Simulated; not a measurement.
## Response to strain in MgSe

Take MgSe in the rock salt structure (space group Fm-3m, No. 225; a = 5.450 Å) as the base. Axes: x, y, z lie along the cube axes.

Strains are applied to the cell and any free atomic positions relax.

The values are results of PBEsol (plane waves to 420 eV, PAW, spin-orbit coupling left out), not measurements.

Candidates:
(a) uniaxial strain ε_zz = +2.50 %
(b) uniaxial strain ε_zz = +1.00 %
(c) uniaxial strain ε_zz = −2.00 %
(d) uniaxial strain ε_zz = −1.50 %
(e) uniaxial strain ε_zz = +2.00 %

For the base:

The smallest direct gap is 2.50 eV.

Task: Order them by smallest direct gap, highest first.

Result: (c) uniaxial strain ε_zz = −2.00 % (2.61 eV), (d) uniaxial strain ε_zz = −1.50 % (2.58 eV), (b) uniaxial strain ε_zz = +1.00 % (2.41 eV), (e) uniaxial strain ε_zz = +2.00 % (2.31 eV), (a) uniaxial strain ε_zz = +2.50 % (2.27 eV)

No phonon test of stability was made.

The program is a code for electronic structure.
